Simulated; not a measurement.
Zinc-blende AlN under load (metastable, the stable form being wurtzite; space group I-4m2 once strained), r2SCAN with spin-orbit coupling, rigid bands. Condition of this run: biaxial stress in (001) of 13.5 GPa (compression positive) (the target of the relaxation). Band gap 3.67 eV, N_c = 1.19e19 cm⁻³ and N_v = 2.66e20 cm⁻³ at 300 K, conductivity masses along z (a = (0.00, 2.10, 2.28) Å; b = (2.10, 0.00, 2.28) Å; c = (2.10, 2.10, 0.00) Å) of 0.371 mₑ (electrons) and 2.28 mₑ (holes). Take k_BT = 0.02585 eV.

Problem. What thermal injection velocity √(2k_BT/πm) limits a ballistic channel along the direction named?

Solution. 8.83e6 cm/s for electrons and 3.56e6 cm/s for holes, a ratio of √(m_h/m_e) = 2.48, for dilute carriers.

Problem. A film of it is 2 nm thick, with its normal along the direction named. Estimate the confinement energies in an infinite well.

Solution. ħ²π²/(2m t²) = 0.376 eV·nm²/(m/mₑ × t²) gives 253 meV for electrons and 41.2 meV for holes, so the gap would widen to about 3.96 eV. Finite barriers and nonparabolic bands lower this, and with several valleys or bands the heaviest mass along the normal sets the lowest level, not this average.

Problem. Find the intrinsic carrier density and the intrinsic Fermi level.

Solution. n_i = √(N_c N_v) exp(−E_g/2k_BT) = 5.63e19 × exp(−70.98) = 8.4e-12 cm⁻³. The level lies (k_BT/2) ln(N_v/N_c) = 40 meV from mid-gap (positive towards the conduction band). Each 0.1 eV added to the gap lowers n_i by a factor of 6.9.

Rigid bands with the computed gap; masses take one relaxation time for all states. Geometry: cell and atoms relaxed with PBEsol.
